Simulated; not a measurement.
The reference is TlPO₄ (space group Cmcm, No. 63; a = 5.4412 Å, b = 8.1323 Å, c = 7.1459 Å). Axes: x, y, z lie along a, b, c of the conventional cell.

Calculations: DFT with PBEsol, PAW potentials and a 420 eV plane-wave cutoff, no spin-orbit coupling.

Modification: a pure shear with ε_yz = ε_zy = 0.0232, atoms relaxed at fixed cell.

Predict the stress tensor and what it implies for the stiffness.

Stress of the strained cell less that of the base (GPa, compression positive):
```
   0.11    0.00    0.00
   0.00    0.12   -1.30
   0.00   -1.30    0.10
```

Then −Δσ/γ with γ = 2ε = 0.0464 gives secant stiffness values (nonlinear terms included at this strain): C44 ≈ 28 GPa.

Stability against distortions was not tested.
